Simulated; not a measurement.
Pressure series in LaFePO

The parent structure is LaFePO (space group P4/nmm, No. 129; a = 3.883 Å, c = 8.375 Å; non-magnetic; a cell from a computed database, its experimental status unchecked).

Cell and atoms are relaxed at each pressure.

Computed with DFT with PBEsol, PAW potentials and a 420 eV plane-wave cutoff, no spin-orbit coupling.

Candidates:
(a) pressure −2 GPa
(b) pressure −1 GPa
(c) pressure 10 GPa

Base values:

```
Quantity   Value
---------  -----
c/a ratio  2.157
```

Order them by c/a ratio, lowest first.

(c) pressure 10 GPa (2.100), (b) pressure −1 GPa (2.164), (a) pressure −2 GPa (2.170)

Load acts through the strain it causes; cell and atoms are relaxed under it. Whether these cells are dynamically stable was not tested. Competing high-pressure phases were not computed. Starting moments died away, wholly or in part, for the base; another magnetic solution may exist. No Hubbard U is applied and the magnetic state is the run's own (LaFePO not spin-polarised; LaFePO non-magnetic); antiferromagnetic orders were not tried and can change the c/a ratio. The final runs are not spin-polarised.
